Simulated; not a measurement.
Starting structure for the (100) surface of 3C silicon carbide, Si-terminated, 1x1 canted dihydride (bottom of the slab: dihydride, held).

```
CELL_PARAMETERS angstrom
      0.00000     3.09713     0.00000
     -3.09713     0.00000     0.00000
      0.00000     0.00000    26.00000
ATOMIC_POSITIONS crystal
  C  0.50000 0.00000 0.33890
  Si 0.50000 0.50000 0.38101
  C  0.00000 0.50000 0.42313
  Si 0.00000 0.00000 0.46524
  C  0.50000 0.00000 0.50736
  Si 0.50000 0.50000 0.54947
  C  0.00000 0.50000 0.59159
  Si 0.00000 0.00000 0.63370
  H  0.78029 0.00000 0.31107
  H  0.21971 0.00000 0.31107
  H  0.11590 0.00000 0.68893
  H  0.54897 0.00000 0.65251
```

Computed with PBE (plane waves to 420 eV, PAW).

Model: 12-atom slab, 9.8 Å thick at the start with caps and adatoms (thin: gaps and levels are the slab's own), 9x9x1 mesh, Fermi-Dirac 0.025 eV, dipole correction, 4 atoms held, the rest relaxed; held to the start's symmetry, so lower structures may exist; no spin, no spin-orbit, no U. Held atoms (counted from 1): 1, 2, 9, 10.

Q: Which atoms move most when this structure relaxes, how far, and what energy is gained?

A: the energy falls by 0.35 eV. In PBE it is, or lies within 0.01 eV a 1x1 cell of, the lowest of the 2 structures of its composition computed so far; subsurface sites and larger cells were not tried. Moves over a fifth of the largest (Å, atoms counted from 1):

| atom | Δx | Δy | Δz |
|---|---|---|---|
| H12 | 0.00 | -0.15 | -0.37 |
| H11 | 0.00 | -0.36 | 0.02 |

Path of the relaxation:

```json
[
 {"step": "1", "E − E_final (eV)": "0.350"},
 {"step": "2", "E − E_final (eV)": "0.107"},
 {"step": "3", "E − E_final (eV)": "0.031"},
 {"step": "4", "E − E_final (eV)": "0.009"},
 {"step": "5", "E − E_final (eV)": "0.000"},
 {"step": "6", "E − E_final (eV)": "0.000"}
]
```
